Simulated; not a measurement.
ZnF2: strain along the normal

ZnF2 (rutile, P4_2/mnm, 11.603 Å³/atom at rest, c along z) under an equal strain ε in the (001) plane with the normal axis free, as in a coherent film. PBEsol in a plane-wave DFT program (PAW, default set), 420 eV, 7×7×11 Γ-centred mesh, Fermi-Dirac smearing 0.05 eV; ions are relaxed within the symmetry of each cell.

Here s stands for strain and y for normal strain.

| strain (%) | normal strain (%) |
|---|---|
| -3.00 | ? |
| -1.20 | 1.18 |
| -0.60 | 0.58 |
| 0.00 | 0.00 |
| 0.60 | -0.55 |
| 1.20 | -1.08 |

Problem. Fit y against s with a straight line, and predict the withheld value at s = -3.00.

Solution. Means: s 0, y 0.026. About the means, the sum of products is -3.3900 and the sum of squares of s is 3.6000; the slope is their ratio. Least squares gives y = 0.026 - 0.9417·s. Residuals (row less fit): 0.024, -0.011, -0.026, -0.011, 0.024; standard error 0.026 (degrees of freedom: 3). The slope, -0.94 ± 0.01, is the elastic response of the normal axis, −2C13/C33. At the withheld row, y = 0.026 - 0.9417 × (-3.0) = 2.851%. The calculation gives 3.13%, 0.279% above the prediction (6.6 % of the range of y, the withheld row included). The row lies outside the fitted rows, so this is an extrapolation. From the scatter of the fitted rows alone, a prediction at this place has a standard error of 0.051%, so the miss is 5.5 times that.

One order more, fitted to all 11 runs of the series, follows each within 0.01, so the miss is the next term of a smooth law. Rows are the converged runs of the series near zero and its far end; series whose fitted rows scatter by over a few per cent of the range, as at a crossing or softening among them, aren't shown in this form. Most that stay on the fit to the last digits aren't either.
